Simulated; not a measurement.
```xyz
5
Lattice="4.6627 0.0000 0.0000 0.0000 4.6627 0.0000 0.0000 0.0000 4.6627" Properties=species:S:1:pos:R:3 pbc="T T T"
Ca     2.3313     0.0000     2.3313
Ca     0.0000     2.3313     2.3313
Ca     2.3313     2.3313     0.0000
P      0.0000     0.0000     0.0000
N      2.3313     2.3313     2.3313
```

These are r2SCAN, rigid bands (plane waves, PAW, scalar-relativistic) values and carry that method's errors. Condition of this run: functional r2SCAN on the same cell. Geometry: cell and atoms relaxed with PBEsol.

### Question
Predict the electron conductivity mass (n e² τ/σ) at 300 K, by direction if it differs.

### Answer
0.39 mₑ.

### Question
What conductivity effective mass do dilute holes have at 300 K?

### Answer
0.44 mₑ.

### Question
And the band gap?

### Answer
1.10 eV at this level; semilocal functionals usually fall short of the measured gap.

Rigid bands, one relaxation time for all states, no polarons. Spin-orbit coupling is left out; where it splits the top of the valence band it changes the hole mass and lowers the gap by about a third of the splitting. Geometry: cell and atoms relaxed with PBEsol.

Formula and space group known from diffraction (Crystallography Open Database), not checked to be the room-temperature form: Ca3PN (Pm-3m).
